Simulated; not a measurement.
Adsorption energy and surface dipole of O on the 1x1 (111) surface of rock-salt TiN (cut with top plane Ti), one in a 1x1 cell, started at the site 'bridge Ti-Ti (span 3.0 Å)', worked from the runs' numbers; total energies count from the potentials' own zero.

Host crystal: rock-salt TiN, a metal or without a clear band gap (PBE).

The numbers are results of PBE (plane waves to 420 eV, PAW), not measurements.

Set-up: 8 atoms, 7.2 Å thick at the start under the adsorbate (thin: gaps and levels are the slab's own); mesh 10x10x1; 0.1 eV smearing; dipole correction on; 3 atoms held, the rest relaxed; held to the start's symmetry, so lower structures may exist; no spin, no spin-orbit, no U, no dispersion correction. At the end it is bonded to 3 Ti. In PBE it is, or lies within 0.03 eV of, the lowest of the starts that converged.

```json
[
 {"quantity": "slab with the adsorbate", "value": "-11729.410 eV"},
 {"quantity": "clean slab, same cell and mesh", "value": "-11159.373 eV"},
 {"quantity": "reference, ½ O2(g)", "value": "-564.968 eV"},
 {"quantity": "area of the cell", "value": "7.81 Å²"},
 {"quantity": "change of the step from the bottom to the top vacuum level", "value": "1.076 eV"}
]
```

What is the adsorption energy against this reference?

E(slab + adsorbate) − E(slab) − E(reference) = -5.07 eV, so in this state the adsorbate is more stable than in the reference, at a coverage of 12.80 a nm².

What dipole does adsorption add to the slab along the outward normal (Helmholtz relation, ε₀ = 0.005526 e/(V·Å))?

p = −ε₀·A·ΔV = -0.046 e·Å = -0.22 D; its negative end points to the vacuum, which raises the vacuum level.
